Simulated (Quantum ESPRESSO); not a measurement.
**Short convergence ladders for a (111) slab of Sr (cut from a parent of space group no. 225; 2 atoms in the cell)**

```
Sr
1.0
    4.28631     0.00000     0.00000
    2.14316     3.71205     0.00000
    0.00000     0.00000    17.49971
Sr
2
Direct
  0.00000   0.00000   0.40001
  0.33333   0.33333   0.59999
```

Base method: PBE, PseudoDojo standard norm-conserving (PBE) pseudopotentials (plane waves; Quantum ESPRESSO).

Base settings: ecutwfc = 70 Ry; occupations = smearing; smearing = fd; degauss = 0.0073499 Ry; potentials = {Sr: Sr.upf}; K_POINTS = automatic 4 4 1 0 0 0; conv_thr = 1e-10 Ry; mixing_beta = 0.3.

The count of work is k-points × plane waves × bands × iterations; it is no time. Core times come from one kind of shared machine, to one figure; runs under 30 s give none.

**The vacuum**

The mesh stays at the base's, so the ladder's end is converged at best in this setting alone.

Only quantities that move along the ladder and can be compared are tabulated.

```tsv
vacuum between outermost atoms (Å)	free energy less the last step's (meV/atom)	largest difference of a force vector from the last step's (eV/Å)	count of work / last	core time / last (rough)
3.0	-180.37	0.222	0.16	–
5.0	-119.82	0.278	0.22	–
7.0	-17.25	0.088	0.31	–
10.0	-1.22	0.007	0.43	0.3
14.0	-0.11	0.000	0.52	0.3
30.0	0.00	0.000	1.0	1
```

Smallest vacuum between outermost atoms (Å) that holds the forces within 0.005 eV/Å of the last step, with all finer ones: 14.0, at about 0.3 of the last step's time; the step before is off by 0.007 eV/Å.

Smallest vacuum between outermost atoms (Å) that holds the free energy within 5 meV/atom of the last step, with all finer ones: 10.0, at 0.43 of the last step's count of work and about 0.3 of the last step's time; the step before is off by 17 meV/atom.

**The k-point mesh**

Only quantities that move along the ladder and can be compared are tabulated.

| K_POINTS | free energy less the last step's (meV/atom) | largest difference of a force vector from the last step's (eV/Å) | count of work / last | core time / last (rough) |
|---|---|---|---|---|
| automatic 2 2 1 0 0 0 | 64.98 | 0.326 | 0.041 | 0.07 |
| automatic 4 4 1 0 0 0 | 14.22 | 0.057 | 0.076 | 0.06 |
| automatic 5 5 1 0 0 0 | -5.85 | 0.035 | 0.089 | 0.1 |
| automatic 7 7 1 0 0 0 | -6.41 | 0.018 | 0.14 | 0.1 |
| automatic 9 9 1 0 0 0 | 0.34 | 0.005 | 0.23 | 0.1 |
| automatic 12 12 1 0 0 0 | 0.46 | 0.001 | 0.34 | 0.2 |
| automatic 23 23 1 0 0 0 | 0.00 | 0.000 | 1.0 | 1 |

Coarsest K_POINTS that holds the free energy within 5 meV/atom of the last step, with all finer ones: automatic 9 9 1 0 0 0, at 0.23 of the last step's count of work and about 0.1 of the last step's time; the step before is off by 6.4 meV/atom.

Coarsest K_POINTS that holds the forces within 0.01 eV/Å of the last step, with all finer ones: automatic 9 9 1 0 0 0, at 0.23 of the last step's count of work and about 0.1 of the last step's time; the step before is off by 0.018 eV/Å.

Two neighbours can agree and both be off: automatic 5 5 1 0 0 0 and automatic 7 7 1 0 0 0 differ by 0.56 meV/atom in the free energy, yet both lie about 6 meV/atom from the last step.

**The plane-wave cutoff**

The mesh stays at the base's, so the ladder's end is converged at best in this setting alone.

Only quantities that move along the ladder and can be compared are tabulated.

```tsv
ecutwfc	free energy less the last step's (meV/atom)	count of work / last	core time / last (rough)
35 Ry	668.79	0.14	–
42 Ry	200.56	0.18	–
49 Ry	49.38	0.21	0.2
70 Ry	0.55	0.38	0.2
84 Ry	0.36	0.47	0.2
140 Ry	0.00	1.0	1
```

Coarsest ecutwfc that holds the free energy within 2 meV/atom of the last step, with all finer ones: 70 Ry, at 0.38 of the last step's count of work and about 0.2 of the last step's time; the step before is off by 49 meV/atom.

On the base run: the starting cell has typed, rounded lattice constants, without a prior relaxation at this level. The slab is cut from that crystal, and its faces are unrelaxed. Its lattice was rescaled by up to half a per cent. Without a gap this mesh is coarse (it stands for a supercell whose shortest in-plane vector is 17 Å).

Left out of this page: 1 run of the series outside the window shown, repeating another row's setting, or not comparable.
